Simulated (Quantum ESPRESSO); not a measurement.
## A self-consistent single point of YMg₅ (Amm2, 6 atoms in the cell) with Quantum ESPRESSO

Level of theory: PBEsol, SSSP 1.1.2 efficiency (PBE) pseudopotentials (plane waves; Quantum ESPRESSO).

Input as run:

```fortran
&CONTROL
  calculation = 'scf',
  prefix = 'YMg5',
  outdir = './work',
  pseudo_dir = './',
  tprnfor = .true.,
  tstress = .true.,
/
&SYSTEM
  ibrav = 0,
  celldm(1) = 9.8479940040,
  nat = 6,
  ntyp = 2,
  ecutwfc = 40,
  ecutrho = 320,
  occupations = 'smearing',
  smearing = 'mp',
  degauss = 0.0147,
  input_dft = 'pbesol',
/
&ELECTRONS
  conv_thr = 1.0d-10,
/
ATOMIC_SPECIES
Y     88.9058  Y_pbe_v1.uspp.F.UPF
Mg    24.3050  Mg.pbe-n-kjpaw_psl.0.3.0.UPF
CELL_PARAMETERS {alat}
   1.0000000000     0.0000000000     0.0000000000
   0.0000000000     0.3127112943     1.6194110759
   0.0000000000    -0.3127112943     1.6194110759
ATOMIC_POSITIONS {crystal}
Y     0.0000000000    0.2200300000    0.2200300000
Mg    0.5000000000    0.0025800000    0.0025800000
Mg    0.5000000000    0.6619600000    0.6619600000
Mg    0.5000000000    0.3357700000    0.3357700000
Mg    0.0000000000    0.8935300000    0.8935300000
Mg    0.0000000000    0.5528000000    0.5528000000
K_POINTS {automatic}
4 6 6  0 0 0
```

Output (repeated stretches shortened):

```
     file Mg.pbe-n-kjpaw_psl.0.3.0.UPF: wavefunction(s)  3S renormalized

     Message from routine setup:
     using ibrav=0 with symmetry is DISCOURAGED, use correct ibrav instead
     G-vector sticks info
     --------------------
     sticks:   dense  smooth     PW     G-vecs:    dense   smooth      PW
     Sum        4065    2039    667                93463    33107    6169

     bravais-lattice index     =            0
     lattice parameter (alat)  =       9.8480  a.u.
     unit-cell volume          =     967.3285 (a.u.)^3
     number of atoms/cell      =            6
     number of atomic types    =            2
     number of electrons       =        21.00
     number of Kohn-Sham states=           15
     kinetic-energy cutoff     =      40.0000  Ry
     charge density cutoff     =     320.0000  Ry
     scf convergence threshold =      1.0E-10
     mixing beta               =       0.7000
     number of iterations used =            8  plain     mixing
     Exchange-correlation= PBESOL
                           (   1   4  10   8   0   0   0)

     crystal axes: (cart. coord. in units of alat)
               a(1) = (   1.000000   0.000000   0.000000 )
               a(2) = (   0.000000   0.312711   1.619411 )
               a(3) = (   0.000000  -0.312711   1.619411 )

     reciprocal axes: (cart. coord. in units 2 pi/alat)
               b(1) = (  1.000000  0.000000 -0.000000 )
               b(2) = ( -0.000000  1.598919  0.308754 )
               b(3) = (  0.000000 -1.598919  0.308754 )

     ./Y_pbe_v1.uspp.F.UPF
     Pseudo is Ultrasoft + core correction, Zval = 11.0
     Using radial grid of  885 points,  6 beta functions with:
     Q(r) pseudized with  6 coefficients,  rinner =    1.200   1.200   1.200
                                                       1.200   1.200

     ./Mg.pbe-n-kjpaw_psl.0.3.0.UPF
     Pseudo is Projector augmented-wave + core cor, Zval =  2.0
     Shape of augmentation charge: PSQ
     Using radial grid of 1129 points,  4 beta functions with:
     Q(r) pseudized with 0 coefficients

     atomic species   valence    mass     pseudopotential
     Y                11.00    88.90580     Y ( 1.00)
     Mg                2.00    24.30500     Mg( 1.00)

      4 Sym. Ops. (no inversion) found

   Cartesian axes

     site n.     atom                  positions (alat units)
         1        Y      tau(   1) = (   0.0000000   0.0000000   0.7126380  )
         2        Mg     tau(   2) = (   0.5000000   0.0000000   0.0083562  )
         3        Mg     tau(   3) = (   0.5000000   0.0000000   2.1439707  )
         4        Mg     tau(   4) = (   0.5000000   0.0000000   1.0874993  )
         5        Mg     tau(   5) = (   0.0000000   0.0000000   2.8939848  )
         6        Mg     tau(   6) = (   0.0000000   0.0000000   1.7904209  )

     number of k points=    39  Methfessel-Paxton smearing, width (Ry)=  0.0147
                       cart. coord. in units 2pi/alat
        k(    1) = (   0.0000000   0.0000000   0.0000000), wk =   0.0138889
        k(    2) = (   0.0000000  -0.2664865   0.0514590), wk =   0.0555556
        k(    3) = (   0.0000000  -0.5329730   0.1029181), wk =   0.0555556
   [... 36 lines left out ...]

     Dense  grid:    93463 G-vectors     FFT dimensions: (  60,  96,  96)

     Smooth grid:    33107 G-vectors     FFT dimensions: (  40,  72,  72)

     Initial potential from superposition of free atoms

     starting charge      20.9909, renormalised to      21.0000

     negative rho (up, down):  4.336E-02 0.000E+00

     Self-consistent Calculation

     iteration #  1     ecut=    40.00 Ry     beta= 0.70
     Davidson diagonalization with overlap
     ethr =  1.00E-02,  avg # of iterations =  2.0

     negative rho (up, down):  4.202E-02 0.000E+00

     total energy              =    -250.60502248 Ry
     estimated scf accuracy    <       0.60058047 Ry

     iteration #  2     ecut=    40.00 Ry     beta= 0.70
     Davidson diagonalization with overlap
     ethr =  2.86E-03,  avg # of iterations =  5.3

     negative rho (up, down):  4.210E-02 0.000E+00

     total energy              =    -250.20972740 Ry
     estimated scf accuracy    <       9.45325410 Ry

     iteration #  3     ecut=    40.00 Ry     beta= 0.70
     Davidson diagonalization with overlap
     ethr =  2.86E-03,  avg # of iterations =  4.6

     negative rho (up, down):  4.254E-02 0.000E+00

     total energy              =    -251.01999947 Ry
     estimated scf accuracy    <       0.24625473 Ry

   [... 11 blocks of this kind left out ...]

     iteration # 15     ecut=    40.00 Ry     beta= 0.70
     Davidson diagonalization with overlap
     ethr =  3.54E-12,  avg # of iterations =  5.2

     negative rho (up, down):  4.344E-02 0.000E+00

     total energy              =    -251.04353949 Ry
     estimated scf accuracy    <          3.9E-10 Ry

     iteration # 16     ecut=    40.00 Ry     beta= 0.70
     Davidson diagonalization with overlap
     ethr =  1.84E-12,  avg # of iterations =  2.0

     negative rho (up, down):  4.345E-02 0.000E+00

     End of self-consistent calculation

          k = 0.0000 0.0000 0.0000 (  4113 PWs)   bands (ev):

   -37.5306 -17.6184 -17.6159 -17.1932  -1.5714   0.6215   0.7139   3.5494
     3.7617   4.3661   4.8637   5.0069   6.3080   6.3969   7.0218

          k = 0.0000-0.2665 0.0515 (  4121 PWs)   bands (ev):

   -37.5136 -17.5962 -17.5941 -17.3791  -1.1488   0.7227   1.3999   4.0152
     4.0388   4.7011   5.2343   5.3531   6.1106   6.3094   6.9582

   [... 37 blocks of this kind left out ...]

     the Fermi energy is     4.9579 ev

!    total energy              =    -251.04353950 Ry
     estimated scf accuracy    <          6.6E-11 Ry
     smearing contrib. (-TS)   =       0.00029436 Ry
     internal energy E=F+TS    =    -251.04383385 Ry

     The total energy is F=E-TS. E is the sum of the following terms:
     one-electron contribution =     -50.02478952 Ry
     hartree contribution      =      30.01802139 Ry
     xc contribution           =     -29.68274505 Ry
     ewald contribution        =     -49.11359004 Ry
     one-center paw contrib.   =    -152.24073064 Ry

     convergence has been achieved in  16 iterations

     negative rho (up, down):  4.345E-02 0.000E+00

     Forces acting on atoms (cartesian axes, Ry/au):

     atom    1 type  1   force =     0.00000000    0.00000000    0.00027278
     atom    2 type  2   force =     0.00000000    0.00000000    0.00091151
     atom    3 type  2   force =     0.00000000    0.00000000   -0.00017960
     atom    4 type  2   force =     0.00000000    0.00000000    0.00119876
     atom    5 type  2   force =     0.00000000    0.00000000   -0.00297472
     atom    6 type  2   force =     0.00000000    0.00000000    0.00077127

     Total force =     0.003438     Total SCF correction =     0.000004

     negative rho (up, down):  4.345E-02 0.000E+00
          total   stress  (Ry/bohr**3)                   (kbar)     P=        7.06
   0.00009395   0.00000000   0.00000000           13.82        0.00        0.00
   0.00000000   0.00004127   0.00000000            0.00        6.07        0.00
   0.00000000   0.00000000   0.00000876            0.00        0.00        1.29

   JOB DONE.
```

The run converged in 16 iterations.

The starting cell comes from a database of computed structures (which also holds hypothetical and non-ambient phases and stackings), without a prior relaxation at this level. Its lattice was rescaled by a random factor within 2.5 % of one.

Cost on one core of a shared machine: roughly 3 min.
